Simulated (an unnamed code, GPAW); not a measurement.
## One structure in several programs: MgCo2O4 (P-3m1, 7 atoms in the cell)

Self-consistent single point.

```
CELL_PARAMETERS angstrom
      3.01590     0.00000     0.00000
     -1.50795     2.61185     0.00000
      0.00000     0.00000     9.88090
ATOMIC_POSITIONS crystal
  Mg 0.00000 0.00000 0.50000
  Co 0.00000 0.00000 0.23237
  Co 0.00000 0.00000 0.76763
  O  0.33333 0.66667 0.62461
  O  0.66667 0.33333 0.37539
  O  0.33333 0.66667 0.15174
  O  0.66667 0.33333 0.84826
```
Moments meant for the start (each program seeds them in its own way; μB, in the order of the atoms Mg Co Co O O O O): 0.0 3.0 3.0 0.0 0.0 0.0 0.0.

Shared settings, as the unnamed code writes them: kpoints.mp_grid.grid = 8 8 2; scf.occupations.method = gaussian; scf.occupations.width = 0.136 eV. Potentials and cutoffs stand in the table.

| code | model | largest force (eV/Å) | cutoff |
|---|---|---|---|
| GPAW | LDA (Perdew-Wang 92), GPAW PAW datasets LDA (gpaw-data 1.0.1) | 0.863 | 900 eV |
| unnamed code | LDA (PW92), PAW files made with PBE | 0.829 | 420 eV |

Size of the force on each atom (eV/Å): Sizes of forces hide their directions.

```tsv
code	Mg1	Co2	Co3	O4	O5	O6	O7
GPAW	0.000	0.863	0.863	0.810	0.810	0.643	0.643
unnamed code	0.000	0.813	0.813	0.829	0.829	0.734	0.734
```

In both runs the starting moments vanished: GPAW and the unnamed code both ended non-magnetic, which need not be the lowest state. The unnamed code warned that a starting moment was not kept.

The spread over the programs that give each value: largest force within 0.034 eV/Å.

The starting cell comes from a database of computed structures (which also holds hypothetical and non-ambient phases and stackings), without a prior relaxation at this level.

Left out of this page: Elk (not drawn, or without a comparable value).

Keys are those of the unnamed code.
